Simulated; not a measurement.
Base system: PtS2 in the CdI2 type structure (space group P-3m1, No. 164; layered, stacked along the Cartesian z axis).

```
PtS2
1.0
    3.58364     0.00000     0.00000
   -1.79182     3.10352     0.00000
    0.00000     0.00000     4.65679
Pt S
1 2
Direct
  0.00000   0.00000   0.00000
  0.66667   0.33333   0.25897
  0.33333   0.66667   0.74103
```

Cartesian axes are those of the cell as printed.

The values are results of an electronic-structure code, PBE-D3(BJ), PAW, cutoff 420 eV, no spin-orbit coupling, not measurements.

Before the change:

| Property | Result |
|---|---|
| Pressure | 0.0 GPa |

Modification: uniaxial strain ε_zz = −2.00 %, all other strain components held at zero, atoms relaxed at fixed cell.

What does the calculation give for the energy relative to the base, pressure and largest internal atomic displacement after the change?

The energy increases by 0.9 meV/atom; the pressure (mean of the normal stresses, compression positive) goes from zero to 0.8 GPa; the largest internal atomic displacement amounts to 0.020 Å.

Stability against distortions was not tested. The final runs are not spin-polarised.
